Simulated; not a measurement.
A (0001) superlattice of 6 layers of ZnO and 6 of CdO (both in the wurtzite type), in-plane lattice that of ZnO strained by -2 %; the cell holds Zn6O12Cd6 (CdO held in this type, which need not be the stable form). The layers are 16.2 Å (ZnO) and 19.7 Å (CdO) thick, and the averaged potential energy of an electron has a slope of +7.3 MV/cm × e in ZnO.

All values below come from PBE (plane waves to 420 eV, PAW). No spin–orbit coupling. PBE leaves this superlattice without a gap (the bands overlap by about 0.02 eV), so free carriers can screen the fields, which are not those of an insulating stack. Its k-point mesh 12×12×1, Fermi–Dirac width 0.01 eV.

Q: What slope does periodicity ask of CdO, and what drop builds up across ZnO?

A: The potential must return over a period, so the slope in CdO is −(+7.3) × 16.2 / 19.7 = -6.0 MV/cm × e if the steps at the two interfaces cancel; the supercell shows -4.8. The drop across ZnO is 1.18 eV.
